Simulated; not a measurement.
Functionals compared on NH2 on the 1x1 (101) surface of anatase TiO2 (cut with top plane O), one in a 2x1 cell, started at the site 'over Ti at depth 0.9 Å', in the program (plane waves, PAW). The structure was relaxed with PBE; the other rows are single points on it, each with its references at the same level. Cutoff 420 eV (500 eV for r2SCAN). The points keep PBE's geometry, so the relaxation of a polaron and the settling of charge on one site are left out.

Host crystal: anatase TiO2, with a band gap (PBE, scalar-relativistic without spin-orbit coupling).

Model: 39-atom slab, 9.4 Å thick at the start under the adsorbate (thin: gaps and levels are the slab's own), 3x4x1 mesh, Fermi-Dirac 0.01 eV, dipole correction, 14 atoms held, the rest relaxed; no symmetry held; spin-polarised, ending with about 1.0 μB a cell; orders that need a larger cell were not tried, no spin-orbit, no U, no dispersion correction. At the end it is bonded to Ti. In PBE it is, or lies within 0.03 eV of, the lowest of the starts that converged. These notes are the PBE run's. RPBE: The program's check for a lower electronic state was not made. r2SCAN: The program's check for a lower electronic state was not made. Adsorption energies are against NH3(g) − ½ H2(g). A negative adsorption energy means that the adsorbate is more stable on the surface than in its reference.

| functional | adsorption energy (eV) | gap of the slab on its k-mesh (eV) | highest filled level below the top vacuum level (eV) | magnetic moment of the cell (μB) | rough cost of the single point |
|---|---|---|---|---|---|
| PBE | 1.99 | 1.35 | 5.81 | 1.00 | – |
| RPBE | ___ | ___ | ___ | 1.00 | about 4 core-minutes (a rough figure) |
| r2SCAN | 1.70 | 2.15 | 5.95 | 1.00 | about 9 core-minutes (a rough figure) |

Question: What belongs in the gaps?

Answer: 
- RPBE, adsorption energy (eV): 2.09
- RPBE, gap of the slab on its k-mesh (eV): 1.39
- RPBE, highest filled level below the top vacuum level (eV): 5.70

The program is a first-principles code.
